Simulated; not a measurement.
ScF3, pressure series

Take ScF₃ in the ReO3 type structure (space group Pm-3m, No. 221; a = 4.0205 Å) as the base.

Cell and atoms are relaxed at each pressure.

Levels (PAW): PBEsol (420 eV, without spin-orbit coupling); HSE06 (420 eV, without spin-orbit coupling).

Band gaps by level, all at the geometries relaxed with PBEsol:

```
case               PBEsol    HSE06
----------------  -------  -------
base              6.26 eV  8.84 eV
pressure −2 GPa   6.15 eV  8.72 eV
pressure −1 GPa   6.21 eV  8.78 eV
pressure 1.5 GPa  6.34 eV  8.92 eV
pressure 3 GPa    6.41 eV  9.00 eV
pressure 5 GPa    6.50 eV  9.10 eV
pressure 7.5 GPa  6.60 eV  9.21 eV
pressure 10 GPa   6.70 eV  9.32 eV
```

Single points use the geometry relaxed with PBEsol. HSE06 was sampled on its mesh, a few special points and the semilocal edge points, so its gap is an upper bound. Load acts through the strain it causes; cell and atoms are relaxed under it. Whether these cells are dynamically stable was not tested. Every cell in the series is cubic Pm-3m: the relaxations under load started from that structure and kept its symmetry. Real ScF₃ turns rhombohedral, with tilted octahedra, under modest pressure, so the compressed rows describe the cubic structure and not the stable phase. Competing high-pressure phases were not computed. The base started in R32 and relaxed to Pm-3m at this level. The final runs are not spin-polarised.
